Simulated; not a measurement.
Consider Ni in the fcc (Cu type) structure (space group Fm-3m, No. 225; a = 3.5206 Å; ferromagnetic; relaxed with 0.1 eV smearing). Axes: x, y, z lie along the cube axes.

Calculations: PBE, no SOC.

Base values:

```
Item                  Result
-------------------  -------
Largest site moment  0.67 μB
```

One thing is altered: compressive biaxial strain of 4.53 % in the plane normal to [110], as in epitaxy on a mismatched substrate; the out-of-plane cell vector and the atoms relax.

**Question.** How does this affect the ratio −ε⊥/ε∥ and largest site moment?

**Answer.** The ratio −ε⊥/ε∥ comes out as 1.03; the largest site moment hardly moves (0.67 μB against 0.64 μB).

The magnetic state is the one reached from the starting moments; the real material's order can differ, and small cells can't hold many antiferromagnetic ones. No phonon test of stability was made.
